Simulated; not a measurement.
Point defect C on the N site + 1 H in metastable zinc-blende GaN

Calculation: PBE, PAW (plane waves to 420 eV). A 2×2×2 supercell of 64 sites was used; the energies come from a 2×2×2 shifted sampling of its zone. Sites at the start: the N site; H at the bond centre. In both charge states H left the bond centre and ended bound to C (C–H 1.11 Å) on its antibonding side, opposite one of the four Ga neighbours. Charged cells carry a point-charge image correction with potential alignment at far atoms. Dielectric constants: PBE linear response of the host. Host gap at this level: 1.54 eV. Finite-size and sampling errors can reach tenths of an eV here. PBE underestimates the host's gap, which shifts levels and can delocalise carriers. Spin–orbit coupling is left out. Each state is the lowest found from its start.

```csv
charge,moment (μB),largest move off a lattice site (Å),image correction with alignment (eV)
+1*,1.0,0.13,–
0,not spin-polarised,0.11,0.00
```

* At this level the carrier isn't localised at the defect: at charge +1 holes occupy the valence band. Such a state is shallow or no state of the defect, and this cell gives it no level.

Only one start was run for each charge, so other H sites could be lower.
